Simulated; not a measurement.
Take PbTiO₃ (space group P4mm, No. 99; a = 3.860 Å, c = 4.260 Å) as the base.

One thing is altered: an isotropic linear strain of +1.93 %; the atoms relax in the strained cell.

Levels (PAW): PBEsol (420 eV, without spin-orbit coupling); r2SCAN (500 eV, without spin-orbit coupling); HSE06 (420 eV, no spin-orbit coupling).

One geometry, relaxed with PBEsol, under each level:

```tsv
level	band gap	lowest conduction level above the VBM at special points	pressure
PBEsol	1.79 eV	Z 1.79 eV; Γ 1.79 eV; R 2.96 eV; M 3.04 eV	-5.43 GPa
r2SCAN	(withheld)	(withheld)	(withheld)
HSE06	3.07 eV	Z 3.07 eV; Γ 3.07 eV; R 4.31 eV	–
```

**Question.** Give the withheld r2SCAN results.

**Answer.** 
- r2SCAN, band gap: 2.15 eV
- r2SCAN, lowest conduction level above the VBM at special points: Z 2.15 eV; Γ 2.15 eV; R 3.29 eV; M 3.42 eV
- r2SCAN, pressure: -4.04 GPa

Single points use the geometry relaxed with PBEsol. Their cutoffs differ, which shifts pressures a little. HSE06 was sampled on its mesh, a few special points and the semilocal edge points, so its gap is an upper bound. Spin-orbit coupling, missing from the scalar runs, can matter with Pb. Stability against distortions was not tested. The final runs are not spin-polarised.
